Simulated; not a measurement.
## The (115) surface of silicon, 2 pairs of surface atoms bonded, Ge on one of 6 surface atoms, H on every dangling bond (bottom of the slab: built like the top, H on every dangling bond, free)

All values below come from PBE (plane waves to 420 eV, PAW).

Model: 60-atom slab, 15.2 Å thick at the start with caps and adatoms, 4x3x1 mesh, Fermi-Dirac 0.025 eV, dipole correction, 8 atoms held, the rest relaxed; no symmetry held; no spin, no spin-orbit, no U. In PBE it lies 0.05 eV a 1x1 cell over the lowest computed structure of the same composition (2 pairs of surface atoms bonded, Ge on one of 6 atoms under the surface, H on every dangling bond).

```json
{
  "gap_of_the_slab_on_its_k_mesh": "1.20 eV",
  "highest_filled_level_below_the_top_vacuum_level": "4.96 eV",
  "energy_released_by_relaxation": "1.89 eV",
  "cost": "very roughly 13 core-minutes"
}
```
